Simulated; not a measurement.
```
CELL_PARAMETERS angstrom
      3.21813     0.00000     0.00000
      0.00000     5.24372     0.00000
      0.00000     0.00000    28.80584
ATOMIC_POSITIONS crystal
  Mg 0.00000 0.00222 0.99981
  O  0.00000 0.38130 0.00023
  Mg 0.50000 0.50222 0.03338
  O  0.50000 0.88130 0.03296
  Zn 0.50000 0.99855 0.09888
  O  0.50000 0.38067 0.09859
  Zn 0.00000 0.49613 0.13355
  O  0.00000 0.87853 0.13346
  Zn 0.00000 0.99662 0.19912
  O  0.00000 0.37782 0.19907
  Zn 0.50000 0.49688 0.23348
  O  0.50000 0.87793 0.23365
  Zn 0.50000 0.99678 0.29930
  O  0.50000 0.37782 0.29908
  Zn 0.00000 0.49684 0.33352
  O  0.00000 0.87788 0.33379
  Zn 0.00000 0.99681 0.39942
  O  0.00000 0.37784 0.39914
  Zn 0.50000 0.49683 0.43359
  O  0.50000 0.87787 0.43389
  Zn 0.50000 0.99682 0.49952
  O  0.50000 0.37786 0.49921
  Zn 0.00000 0.49682 0.53367
  O  0.00000 0.87786 0.53398
  Zn 0.00000 0.99683 0.59961
  O  0.00000 0.37787 0.59930
  Zn 0.50000 0.49681 0.63377
  O  0.50000 0.87784 0.63406
  Zn 0.50000 0.99684 0.69967
  O  0.50000 0.37788 0.69941
  Zn 0.00000 0.49678 0.73389
  O  0.00000 0.87782 0.73412
  Zn 0.00000 0.99688 0.79971
  O  0.00000 0.37793 0.79954
  Zn 0.50000 0.49662 0.83407
  O  0.50000 0.87782 0.83412
  Zn 0.50000 0.99613 0.89964
  O  0.50000 0.37853 0.89974
  Zn 0.00000 0.49855 0.93432
  O  0.00000 0.88067 0.93460
```

The numbers are results of PBE (plane waves to 420 eV, PAW), not measurements. Scalar-relativistic, without spin–orbit coupling; PBE gaps are too small against experiment. Its k-point mesh 7×5×1, Fermi–Dirac width 0.01 eV.

Q: This cell holds two materials in layers. Name them, and give its gap.

A: A (10-10) superlattice of 1 layers of MgO and 9 of ZnO (both in the wurtzite type), in-plane lattice that of GaN; the cell holds Mg2O20Zn18 (MgO held in this type, which need not be the stable form).
- strain of bulk ZnO held on this lattice, in plane and along the normal = -1.87 and -0.95 %, then +1.53 %
- PBE gap of the superlattice over the mesh and listed points off it = 0.85 eV
